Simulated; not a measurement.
The (110) surface of beta Ga2O3 in its 1x1 cell (cut with top plane Ga + O, bottom plane Ga + O), outermost plane spacing 0.22 Å in the ideal cut (in the relaxation 2 Ga–O bonds formed; 6 Ga–O bonds broke; O ended outermost)

Computed with r2SCAN, at the PBE geometry (plane waves to 500 eV, PAW).

Model: 40-atom slab, Ga16O24, 11.4 Å thick at the start, 5x4x1 mesh, Fermi-Dirac 0.025 eV, dipole correction, single point; on the structure that PBE left under its start's symmetry; no spin, no spin-orbit, no U.

```yaml
surface energy (mean of both faces): 1.65 J/m^2
ionisation potential (bulk valence edge below the top vacuum level): 7.25 eV
electron affinity (the ionisation potential less the bulk band gap): 4.60 eV
gap_of_the_slab_on_its_k_mesh: 2.37 eV
highest_filled_level_below_the_top_vacuum_level: 7.16 eV
cost: very roughly 7 core-minutes
```
